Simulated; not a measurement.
System: LaCl3 (P6₃/m, No. 176; cell taken from a computed entry). Method: PBE-D3(BJ) (PAW).

Settings: plane-wave cutoff 500 eV, scalar-relativistic PAW data made under PBE.

Computed at the level's own relaxed cell.

What does this level give for the volume per atom, equilibrium lattice constant a and lattice parameter c?


- volume per atom = 26.16 Å³/atom
- equilibrium lattice constant a = 7.445 Å
- lattice parameter c = 4.359 Å

Note: the relaxation could not lower the start's symmetry, so the cell can be a saddle point above a distorted one.

Spin–orbit coupling is not included.

The result took about 4 core-minutes (a rough figure).

The program is an electronic-structure code.
